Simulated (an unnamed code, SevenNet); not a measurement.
SnS2 (P6₃mc, No. 186; structure not from a measured cell): properties by level of theory

```
level (code)           lattice parameter a (Å)  lattice parameter c (Å)
---------------------  -----------------------  -----------------------
SevenNet-0 (SevenNet)                    3.713                      [?]
LDA (unnamed code)                             3.631                   11.427
PBE (unnamed code)                             3.702                   13.842
PBEsol (unnamed code)                          3.651                      [?]
PBE-D3(BJ) (unnamed code)                        [?]                      [?]
```

Task: Fill in the missing entries.

Result: 
- SevenNet-0 (SevenNet), lattice parameter c (Å): 14.907
- PBEsol (unnamed code), lattice parameter c (Å): 12.168
- PBE-D3(BJ) (unnamed code), lattice parameter a (Å): 3.668
- PBE-D3(BJ) (unnamed code), lattice parameter c (Å): 11.648

Caveats: the relaxation could not lower the start's symmetry, so the cell can be a saddle point above a distorted one (SevenNet-0, LDA, PBE, PBEsol, PBE-D3(BJ)). The unnamed code's density-functional and Hartree–Fock values are scalar-relativistic unless marked +SOC, with PAW data made under PBE.

The computed numbers hold no vibrational or temperature effects.
